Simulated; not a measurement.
This concerns the energy of one form of TiO2 over another. The value is E(A) − E(B), in meV per atom.

A: TiO2 (anatase, I4₁/amd), 6 atoms in the cell; spin state with PBE: run without spin, k-point mesh 10×10×10 on the run's own vectors.
Space group I4₁/amd, origin choice 1 (No. 141); a = 3.799 Å, b = 3.799 Å, c = 9.699 Å, α = 90.00°, β = 90.00°, γ = 90.00°

```tsv
atom	site	symmetry	x	y	z
Ti	4a	-4m2	0.0000	0.0000	0.0000
O	8e	2mm.	0.0000	0.0000	0.2065
```
(The calculation used a cell of 6 atoms; values per cell refer to that cell.)

B: TiO2 (rutile, P4₂/mnm), 6 atoms in the cell; spin state with PBE: run without spin, k-point mesh 12×8×8 on the run's own vectors.
Space group P4₂/mnm (No. 136); a = b = 4.643 Å, c = 2.964 Å, α = β = γ = 90.00°

```
atom  site  symmetry       x       y       z
----  ----  --------  ------  ------  ------
Ti      2a      m.mm  0.0000  0.0000  0.0000
O       4f      m.2m  0.3051  0.3051  0.0000
```

Computed with an electronic-structure code (plane waves, PAW), the program's default PAW set, cutoff 420 eV. The structures are at rest with PBE; other levels are single points on them. HSE06 runs on coarser k-point meshes, mended by the PBE difference between the two meshes. Neutral cells; Fermi-Dirac smearing of at most 0.05 eV in the solids, energies taken to zero width. The lattices are those relaxed with PBE, so at other levels the solids can be strained, which adds to the spread. A dispersion term (D3(BJ), or D4 for r2SCAN) was computed beside these levels and is taken off wherever the name lacks it. No zero-point or thermal terms. No structure search was made; lower ones may exist.

Q: Give the value at the level PBE.

A: -32 meV/atom for A less B, so TiO2 (anatase, I4₁/amd) (A) lies lower.

Q: List the value at the remaining levels and say how far they part.

A: 
| Method | value (meV/atom) | less PBE |
|---|---|---|
| HSE06 | -31 | 1 |

The levels span only 1 meV/atom, too little to tell them apart.

The program is a code for electronic structure.
